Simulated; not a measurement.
# Response to strain in SnTe

Consider SnTe in the rock salt structure (space group Fm-3m, No. 225; a = 6.370 Å). Axes: x, y, z lie along the cube axes.

Strains are applied to the cell and any free atomic positions relax; under biaxial strain the out-of-plane vector relaxes too.

All numbers come from r2SCAN, PAW, 500 eV (no spin-orbit coupling).

Notes on the quantities. energy relative to the base: free energy F; pressure: mean of the normal stresses, compression positive.

| case | energy relative to the base | pressure | band gap |
|---|---|---|---|
| base | 0 meV/atom | 0.0 GPa | 0.13 eV |
| biaxial strain −3.00 %, plane normal [001], relaxed out of plane | +26 meV/atom | 3.1 GPa | zero |
| biaxial strain −2.50 %, plane normal [001], relaxed out of plane | +18 meV/atom | 2.5 GPa | zero |
| biaxial strain −2.00 %, plane normal [001], relaxed out of plane | +11 meV/atom | 2.0 GPa | zero |
| biaxial strain −1.50 %, plane normal [001], relaxed out of plane | +6.2 meV/atom | 1.4 GPa | zero |
| biaxial strain −1.00 %, plane normal [001], relaxed out of plane | +2.7 meV/atom | 0.92 GPa | 0.06 eV |
| biaxial strain −0.50 %, plane normal [001], relaxed out of plane | +0.7 meV/atom | 0.44 GPa | 0.10 eV |

Spin-orbit coupling, missing from the scalar runs, can matter with Te. Stability against distortions was not tested. The final runs are not spin-polarised. Gaps under 0.05 eV, about the width of the smearing, are given as zero. The zero or small gap of SnTe can change with the level of theory.
